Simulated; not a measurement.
Response to strain in Mg2Ge

Base system: Mg₂Ge in the anti-fluorite structure (space group Fm-3m, No. 225; a = 6.4212 Å). Axes: x, y, z lie along the cube axes.

Strains are applied to the cell and any free atomic positions relax; under biaxial strain the out-of-plane vector relaxes too.

All numbers come from PBE/PAW, without spin-orbit coupling, earlier PAW set.

Notes on the quantities. energy relative to the base: free energy F.

```tsv
case	space group	energy relative to the base	shortest interatomic distance	band gap
base	Fm-3m (No. 225)	0 meV/atom	2.780 Å	0.17 eV
biaxial strain −1.75 %, plane normal [110], relaxed out of plane	Immm (No. 71)	?	?	zero
isotropic strain −0.13 %	Fm-3m (No. 225)	+0.1 meV/atom	2.777 Å	0.16 eV
tensor shear ε_yz = +3.92 %	Immm (No. 71)	+17 meV/atom	2.723 Å	zero
```

Question: Some entries are withheld; estimate them.

Answer: 
- biaxial strain −1.75 %, plane normal [110], relaxed out of plane, energy relative to the base: +5.2 meV/atom
- biaxial strain −1.75 %, plane normal [110], relaxed out of plane, shortest interatomic distance: 2.736 Å

The mesh was chosen for an insulator and is coarse for the gapless case. Whether these cells are dynamically stable was not tested. All final runs are without spin polarisation. The zero or small gap of Mg2Ge can change with the level of theory.
